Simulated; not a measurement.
## GaS, element substitutions

Start from GaS in the beta-GaS type structure (space group P6_3/mmc, No. 194; a = 3.534 Å, c = 15.041 Å; layered, stacked along the Cartesian z axis).

Each row replaces one element on all its sites; cell and atoms are relaxed.

The values are results of PBEsol-D3(BJ), no spin-orbit coupling, earlier PAW set, not measurements.

Candidates:
(a) Ga → Hg
(b) Ga → Be
(c) Ga → Ge

Base values:

| Quantity | Result |
|---|---|
| Volume per atom | 20.34 Å³ |

Problem. Order them by volume per atom, highest first.

Solution. (a) Ga → Hg (24.99 Å³), (c) Ga → Ge (24.03 Å³), (b) Ga → Be (15.72 Å³)

Whether these cells are dynamically stable was not tested. As relaxed here, HgS, BeS and GeS are hypothetical phases, not in the database extracts checked. All final runs are without spin polarisation. All three lost the parent's Ga–Ga type bonds on relaxing and so left its structure type, though the space group stayed P6_3/mmc: Hg and Ge end with three S neighbours each, Be with four.
